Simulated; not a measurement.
Related cells compared by their band gap.

Cell A: Si (diamond, Fd-3m), 2 atoms in the cell, k-point mesh 12×12×12 on the run's own vectors.
```cif
data_Si8
_chemical_formula_sum 'Si8'
_space_group_name_H-M_alt 'Fd-3m :1'
_space_group_IT_number 227
_space_group_name_Hall 'F 4d 2 3 -1d'
_cell_length_a 5.46953
_cell_length_b 5.46953
_cell_length_c 5.46953
_cell_angle_alpha 90.000
_cell_angle_beta 90.000
_cell_angle_gamma 90.000
loop_
_atom_site_label
_atom_site_type_symbol
_atom_site_symmetry_multiplicity
_atom_site_Wyckoff_symbol
_atom_site_fract_x
_atom_site_fract_y
_atom_site_fract_z
_atom_site_occupancy
Si1 Si 8 b 0.50000 0.50000 0.50000 1
```
(The calculation used a cell of 2 atoms; values per cell refer to that cell.)

Cell B: NaCl (rock salt, Fm-3m), 2 atoms in the cell, k-point mesh 10×10×10 on the run's own vectors.
```
CELL_PARAMETERS angstrom
      0.00000     2.84752     2.84752
      2.84752     0.00000     2.84752
      2.84752     2.84752     0.00000
ATOMIC_POSITIONS crystal
  Na 0.00000 0.00000 0.00000
  Cl 0.50000 0.50000 0.50000
```

Computed with an electronic-structure code (plane waves, PAW), its PAW set soft_1, cutoff 420 eV, 500 eV for r2SCAN. The structures are at rest with PBE; other levels are single points on them. HSE06 runs on coarser k-point meshes, which give the PBE gaps of the finer ones within 0.03 eV. Neutral cells; Fermi-Dirac smearing of at most 0.05 eV in the solids, energies taken to zero width. The lattices are those relaxed with PBE, so at other levels the solids can be strained, which adds to the spread. A dispersion term ran beside these levels; it doesn't touch the electrons. Gaps are highest filled to lowest empty Kohn-Sham level on the run's k-point mesh, states of defects and surfaces included; edges off the mesh make the true gap smaller, and under 0.08 eV counts as none; a gap is called direct where the least direct separation is within 0.02 eV of it.

### Question
Give the band gap (eV) at the level r2SCAN, cell by cell.

### Answer
```tsv
system	r2SCAN
A	0.80 (indirect)
B	5.78 (direct)
```

With r2SCAN the value of B exceeds that of A by 4.98 eV.

### Question
And at the other levels?

### Answer
```json
[
 {"cell": "A", "PBE": "0.61 (indirect)", "HSE06": "1.17"},
 {"cell": "B", "PBE": "5.00 (direct)", "HSE06": "6.36"}
]
```

With PBE the value of B exceeds that of A by 4.39 eV. With HSE06 the value of B exceeds that of A by 5.19 eV.

The program is a first-principles code.
